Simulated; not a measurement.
TlF (Pbcm, No. 57), treated with PBEsol (plane waves, PAW).

Settings: plane-wave cutoff 500 eV, 6×6×6 k mesh, gaussian smearing 0.02 eV, scalar-relativistic PAW data made under PBE.

Cell (relaxed at this level):

TlF is modelled in the orthorhombic space group Pbcm (No. 57), Pearson symbol oP8. Cell: a = 6.0488 Å, b = 5.5290 Å, c = 5.0346 Å, α = β = γ = 90.00°. Tl on 4d has 2 F at 2.444–2.504 Å and 2 F at 2.657 Å. F on 4d has 2 Tl at 2.444–2.504 Å and 2 Tl at 2.657 Å. (Neighbours: up to the widest gap in distance over summed covalent radii, below 1.35, at either atom; cation-cation and far metal-metal contacts left out.)

### Question
Predict the band gap.

### Answer

band gap: 2.88 eV (on the SCF k mesh)

Note: the cell has widely spaced layers and the level no dispersion term, so their spacing and the moduli can rest on weak binding.

Spin–orbit coupling is not included; with these elements it can move the gap by several tenths of an eV or more.

It cost about 11 core-minutes (a rough figure) of CPU time.

The program is a code for electronic structure.
